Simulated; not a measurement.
The parent structure is Pd in the fcc (Cu type) structure (space group Fm-3m, No. 225; a = 3.943 Å). Axes: x, y, z lie along the cube axes.

Calculations: PBE (PAW, scalar-relativistic without spin-orbit coupling).

Base values:

```
Item               Result
---------------  --------
Pressure          0.0 GPa
Volume per atom  15.32 Å³
```

Now apply this change: compressive biaxial strain of 0.52 % in the plane normal to [001], as in epitaxy on a mismatched substrate; the out-of-plane cell vector and the atoms relax.

Question: What does the calculation give for the energy relative to the base, pressure and volume per atom after the change?

Answer: The energy rises by 0.3 meV/atom; the pressure (mean of the normal stresses, compression positive) goes from zero to 0.4 GPa; the volume per atom decreases by 0.04 Å³ (15.32 Å³ → 15.28 Å³).

Without a gap, meshes like the base's 20×20×20 leave anisotropic stresses uncertain by several tenths of a GPa, and small strain energies with them. Stability against distortions was not tested. The final runs are not spin-polarised.
